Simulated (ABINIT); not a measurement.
Input and output of a self-consistent single point for AgCl (I4mm, 2 atoms in the cell) (ABINIT).

Method: PBE, PAW (JTH v2.0 PBE PAW) (plane waves; ABINIT).

```
AgCl
1.0
    0.00000     2.76112     2.76112
    2.76112     0.00000     2.76112
    2.76112     2.76112     0.00000
Ag Cl
1 1
Cartesian
  0.00000   0.00000   0.05000
  2.76112   2.76112   2.76112
```

Reference input (self-consistent single point, DFT, PBE, plane waves, PAW (JTH v2.0 PBE PAW)): pseudos = [Ag.GGA_PBE-JTH.xml, Cl.GGA_PBE-JTH.xml]; ecut = 707 eV; pawecutdg = 1415 eV; pawxcdev = 0; occopt = 3; tsmear = 0.02 eV; ngkpt = 4 4 4; nshiftk = 1; shiftk = 0 0 0; potentials = JTH v2.0 PBE PAW; nband = 14; kptopt = 1. This run's input differs from it in these lines:

```diff
@@ -22,3 +22,3 @@
 kptopt 1
-ngkpt 4 4 4
+ngkpt 9 9 9
 nshiftk 1
```

Output, abridged:

```
--- !BeginCycle
solver: {iscf: 17, nstep: 60, nline: 4, wfoptalg: 10, }
tolerances: {tolvrs: 1.00E-11, }
...

     iter   Etot(hartree)      deltaE(h)  residm     nres2
 ETOT  1  -53.331684338646    -5.333E+01 1.918E-01 1.585E+00
 ETOT  2  -53.376641804818    -4.496E-02 3.130E-02 5.966E-01
 ETOT  3  -53.375587378643     1.054E-03 2.006E-03 8.909E-02
 ETOT  4  -53.375531729312     5.565E-05 1.534E-03 3.692E-03
 ETOT  5  -53.375545026182    -1.330E-05 1.321E-03 2.468E-04
   [... 3 lines left out ...]
 ETOT  9  -53.375546420752    -8.708E-10 5.391E-05 2.707E-08
 ETOT 10  -53.375546420759    -6.203E-12 3.742E-05 6.744E-10
 ETOT 11  -53.375546420758     1.421E-13 1.579E-05 3.274E-10
 ETOT 12  -53.375546420756     2.025E-12 3.299E-05 9.040E-12
 At SCF step   12       nres2   =  9.04E-12 < tolvrs=  1.00E-11 =>converged.

 Cartesian components of stress tensor (hartree/bohr^3)
  sigma(1 1)= -7.84055998E-05  sigma(3 2)=  0.00000000E+00
  sigma(2 2)= -7.84055998E-05  sigma(3 1)=  0.00000000E+00
  sigma(3 3)= -8.28256186E-05  sigma(2 1)=  0.00000000E+00

 ----iterations are completed or convergence reached----

 reduced coordinates (array xred) for    2 atoms
       0.009054000000      0.009054000000      0.990946000000
       0.500000000000      0.500000000000      0.500000000000
 cartesian forces (eV/Angstrom) at end:
    1     -0.00000000000000    -0.00000000000000    -0.06594223507054
    2      0.00000000000000     0.00000000000000     0.06594223507054
 frms,max,avg= 3.8071767E-02 6.5942235E-02   0.000E+00  0.000E+00  1.849E-06 e/A
   [... lines left out ...]
 Fermi (or HOMO) energy (eV) =   2.91954   Average Vxc (eV)= -10.17330
   [... lines left out ...]
'-kT*entropy'       : -2.46003050963108E-14
total_energy        : -5.33755457301447E+01
total_energy_eV     : -1.45242246359995E+03
...

-Cartesian components of stress tensor (GPa)         [Pressure=  2.3501E+00 GPa]
- sigma(1 1)= -2.30677200E+00  sigma(3 2)=  0.00000000E+00
- sigma(2 2)= -2.30677200E+00  sigma(3 1)=  0.00000000E+00
- sigma(3 3)= -2.43681342E+00  sigma(2 1)=  0.00000000E+00

 Calculation completed.
```

The run converged in 12 iterations. Against the reference run the free energy drops by 6.5 meV/atom, the pressure goes from 2.52 to 2.35 GPa, the largest force hardly changes (0.064 to 0.066 eV/Å) and the gap on the mesh goes from 0.901 to 0.951 eV. This rise isn't better convergence of the gap: rock-salt AgCl has its valence band maximum at L, which the Γ-centred 4 4 4 mesh contains and the odd 9 9 9 mesh misses.

The starting cell has typed, rounded lattice constants, without a prior relaxation at this level. Its lattice was rescaled by up to half a per cent. One atom was moved a little off its site on purpose.

Cost on one core of a shared machine: roughly 50 s.
